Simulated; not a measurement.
Ga2Se3 (Cc, No. 9), treated with PBE-D3(BJ) (PAW).

Settings: plane-wave cutoff 500 eV, scalar-relativistic PAW data made under PBE.

Computed at the level's own relaxed cell.

Q: Give the computed volume per atom.

A: 
* **volume per atom**: 24.47 Å³/atom

Computed values are for the static lattice.

The program is a quantum-chemistry and plane-wave code.
